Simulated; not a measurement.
Start of a relaxation of wurtzite ZnO, (10-10) cell, strained to GaN (held in plane at the lattice of GaN):

```xyz
8
Lattice="3.2181 0.0000 0.0000 0.0000 5.2437 0.0000 0.0000 0.0000 5.7638" Properties=species:S:1:pos:R:3 pbc="T T T"
Zn     0.0000     0.0000     0.0000
O      0.0000     1.9716     0.0000
Zn     1.6091     2.6219     0.9606
O      1.6091     4.5935     0.9606
Zn     1.6091     0.0000     2.8819
O      1.6091     1.9716     2.8819
Zn     0.0000     2.6219     3.8425
O      0.0000     4.5935     3.8425
```

All values below come from PBE (plane waves to 420 eV, PAW). Spin–orbit coupling is left out. Its k-point mesh 10×6×6, Fermi–Dirac width 0.01 eV.

Held fixed: cell quantities a, b, angles; free forces relaxed under 0.01 eV/Å.

### Question
What does it relax into, and how much energy is released?

### Answer
The energy falls by 0.021 eV, and the end has space group Cmc2_1, which the start had and the run cannot lower.

```xyz
8
Lattice="3.2181 0.0000 0.0000 0.0000 5.2437 0.0000 0.0000 0.0000 5.7672" Properties=species:S:1:pos:R:3 pbc="T T T"
Zn     0.0000    -0.0133    -0.0103
O      0.0000     1.9849    -0.0213
Zn     1.6091     2.6086     0.9715
O      1.6091     4.6068     0.9825
Zn     1.6091    -0.0133     2.8732
O      1.6091     1.9849     2.8623
Zn     0.0000     2.6086     3.8551
O      0.0000     4.6068     3.8661
```
